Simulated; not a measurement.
Take SrTiO₃ in the cubic perovskite structure (space group Pm-3m, No. 221) as the base.

```
SrTiO3
1.0
    3.90695     0.00000     0.00000
    0.00000     3.90695     0.00000
    0.00000     0.00000     3.90695
Sr Ti O
1 1 3
Cartesian
  0.00000   0.00000   0.00000
  1.95348   1.95348   1.95348
  0.00000   1.95348   1.95348
  1.95348   1.95348   0.00000
  1.95348   0.00000   1.95348
```

Cartesian axes are those of the cell as printed.

Computed with DFT with r2SCAN, PAW potentials and a 500 eV plane-wave cutoff, spin-orbit coupling left out.

Base values:

The band gap is 2.26 eV and the smallest direct gap is 2.63 eV.

Modification: the cell is stretched by 3.01 % along y with no lateral relaxation; the atoms keep their fractional positions, where symmetry makes the forces vanish, so Ti stays centred.

Question: Predict the new band gap.

Answer: The band gap falls by 0.12 eV to 2.14 eV.

Question: Estimate the effect on the smallest direct gap.

Answer: The smallest direct gap falls by 0.07 eV to 2.56 eV.

Whether these cells are dynamically stable was not tested. All final runs are without spin polarisation. Many cubic perovskites are stable only at high temperature; tilts and polar distortions were not tested.
